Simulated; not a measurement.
A structure of AlN 3C slid on a glide plane (in a parent form that need not be the stable one) off equilibrium:

```yaml
crystal:
  lattice:
    - [3.11347, 0.00000, 0.00000]
    - [-1.55674, 2.69635, 0.00000]
    - [0.00000, 1.43805, 15.25283]
  atoms:
    - { symbol: Al, position: [0.00000, 0.00000, 0.00000] }
    - { symbol: N, position: [0.96667, 0.93333, 0.12500] }
    - { symbol: Al, position: [0.28889, 0.57778, 0.16667] }
    - { symbol: N, position: [0.25555, 0.51111, 0.29167] }
    - { symbol: Al, position: [0.57778, 0.15556, 0.33333] }
    - { symbol: N, position: [0.54445, 0.08889, 0.45833] }
    - { symbol: Al, position: [0.86667, 0.73333, 0.50000] }
    - { symbol: N, position: [0.83333, 0.66667, 0.62500] }
    - { symbol: Al, position: [0.15556, 0.31111, 0.66667] }
    - { symbol: N, position: [0.12222, 0.24444, 0.79167] }
    - { symbol: Al, position: [0.44445, 0.88889, 0.83333] }
    - { symbol: N, position: [0.41111, 0.82222, 0.95833] }
```

Method: PBE (plane waves to 420 eV, PAW). No spin–orbit coupling. Its k-point mesh 9×9×2, Fermi–Dirac width 0.01 eV.

### Question
What forces act on the atoms (eV/Å, in the order given)?

### Answer
| atom | Fx | Fy | Fz |
|---|---|---|---|
| Al1 | 0.000 | 2.265 | 1.116 |
| N2 | 0.000 | 0.068 | 0.062 |
| Al3 | 0.000 | 0.032 | -0.209 |
| N4 | 0.000 | -0.005 | 0.052 |
| Al5 | 0.000 | -0.001 | -0.053 |
| N6 | 0.000 | 0.000 | 0.054 |
| Al7 | 0.000 | 0.000 | -0.055 |
| N8 | 0.000 | -0.001 | 0.056 |
| Al9 | 0.000 | -0.006 | -0.053 |
| N10 | 0.000 | -0.024 | 0.063 |
| Al11 | 0.000 | -0.079 | 0.081 |
| N12 | 0.000 | -2.248 | -1.115 |
